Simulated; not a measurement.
Input and output of a self-consistent single point for Fe2O3 (R-3c, 10 atoms in the cell) (unnamed code).

Method of the run: revPBE+U, harder PAW files (source: dft) made with PBE (plane waves; the unnamed code).

The change in words: opposed starting moments (4 4 -4 -4 0 0 0 0 0 0 μB). Reference geometry:
```
CELL_PARAMETERS angstrom
      2.51336     1.45109     4.53266
     -2.51336     1.45109     4.53266
      0.00000    -2.90218     4.53266
ATOMIC_POSITIONS crystal
  Fe 0.85482 0.85482 0.85482
  Fe 0.14518 0.14518 0.14518
  Fe 0.64518 0.64518 0.64518
  Fe 0.35482 0.35482 0.35482
  O  0.44460 0.75000 0.05540
  O  0.55540 0.25000 0.94460
  O  0.05540 0.44460 0.75000
  O  0.94460 0.55540 0.25000
  O  0.75000 0.05540 0.44460
  O  0.25000 0.94460 0.55540
```
Moments meant for the start (each program seeds them in its own way; μB, in the order of the atoms Fe Fe Fe Fe O O O O O O): 4.0 4.0 4.0 4.0 0.0 0.0 0.0 0.0 0.0 0.0.

Reference input (self-consistent single point, DFT, revPBE+U, plane waves, harder PAW files (source: dft) made with PBE): kpoints.mp_grid.grid = 4 4 4; hamiltonian.xc = revpbe; hamiltonian.pseudopotentials = {kind: paw, source: dft}; hamiltonian.hubbard.sites = [{species: Fe, l: d, u_eff: 5.3}] eV; magnetization.spin_polarized = true; scf.occupations.method = cold; scf.occupations.width = 0.2 eV. This run's input differs from it in these lines:

```diff
@@ -8,4 +8,4 @@
     - { symbol: Fe, position_ang: [-0.000000, -0.000000, 1.974156], spin: 4.0 }
-    - { symbol: Fe, position_ang: [0.000000, -0.000000, 8.773151], spin: 4.0 }
-    - { symbol: Fe, position_ang: [-0.000000, 0.000000, 4.824838], spin: 4.0 }
+    - { symbol: Fe, position_ang: [0.000000, -0.000000, 8.773151], spin: -4.0 }
+    - { symbol: Fe, position_ang: [-0.000000, 0.000000, 4.824838], spin: -4.0 }
     - { symbol: O, position_ang: [-0.767581, 1.572691, 5.665829] }
```

Output, abridged:

```
SCF iter   1: F=—  HF=-21346.450477 eV  |F-HF|=—  |Δ(HF+E_count)|=         —  Δρ=6.07e-2 (↑6.07e-2 ↓6.07e-2)  dr2=5.60e0  dr2_m=1.48e0  M=0.000 μB ∫|m|=16.069 μB  β_m=1.00  ethr=3.10e-3  ⟨swp⟩=5.0  Hψ=6540  notcnv=0  defer=6
all-band conjugate gradients solve this SCF's bands
preconditioner: auto → Resta (q_TF=auto, 2.732 Å⁻¹)
spin=Collinear: Resta preconditioning applied to the charge; magnetization (m = ρ↑ − ρ↓) channel mixes plain (no charge-response kernel on spin).
   [... lines left out ...]
SCF iter  14: F=—  HF=-21346.592131 eV  |F-HF|=—  |Δ(HF+E_count)|=   1.43e-6  S|Δr|=    0.00e0  Δρ=6.56e-6 (↑6.56e-6 ↓6.56e-6)  dr2=1.59e-7  dr2_m=1.64e-8  M=0.000 μB ∫|m|=17.372 μB  β_m=0.84  ethr=1.43e-8  ⟨swp⟩=2.0  Hψ=2400  notcnv=0  defer=376
SCF iter  15: F=-21346.592131 eV  HF=-21346.592131 eV  |F-HF|=1.12e-8  |Δ(HF+E_count)|=   2.33e-7  S|Δr|=    0.00e0  Δρ=3.93e-6 (↑3.92e-6 ↓3.93e-6)  dr2=4.36e-8  dr2_m=1.27e-9  M=0.000 μB ∫|m|=17.372 μB  ethr=1.00e-10  ⟨swp⟩=10.5  Hψ=8866  notcnv=0
SCF 1 converged in 15 iterations: F = -21346.592131 eV  dr2 = 4.36e-8
Stability not checked (fill_not_monotonic)
Magnetization: 0.0000 μB (50.0000 up, 50.0000 down)
Absolute magnetization: 17.3844 μB (∫|ρ↑−ρ↓|, with the PAW one-centre terms)
Spin contamination: 9.4663 ħ² per cell (⟨S²⟩ above its minimum at these occupations)
Per-site moments (μB) at R_I (Å): [(3.8487363023815457, 0.8009090781136678), (3.8487363023815457, 0.8009090781136678), (-3.8487366358484105, 0.8009092567853517), (-3.8487366358484136, 0.800909256785352), (-3.4038060354019104e-8, 0.8009090781136681), [...]
Free energy (F): -21346.592131 eV
   [... lines left out ...]
Fermi energy:    12.694135 eV
   [... lines left out ...]
--- Stress (GPa, compression-positive) ---
       17.639892      -0.000000      -0.000000
        0.000000      17.639892      -0.000000
       -0.000000      -0.000000      17.430434
  P = ⅓ Tr σ = 17.5701 GPa (175.701 kbar)
  The stress holds the Pulay correction. Without it, at fixed plane waves, as pw.x and ABINIT print it: P = 17.5586 GPa
Occupation matrices written to occupation_matrices
```

The run converged in 15 iterations. 

The starting cell comes from a database of computed structures (which also holds hypothetical and non-ambient phases and stackings), without a prior relaxation at this level. Its lattice was rescaled by a random factor within 2.5 % of one. The magnetic order is the one reached from the typed start; others were not searched systematically. With U or open f shells several self-consistent states can exist. With a pressure of about 18 GPa the cell is away from its equilibrium volume at this level. The unnamed code's pressure includes its estimate of the finite-basis (Pulay) stress.

These are the values that this program gave, and no reference: magnets with a U can end in a higher state.

Cost on one core of a shared machine: roughly 70 s.

Keys are those of the unnamed code.
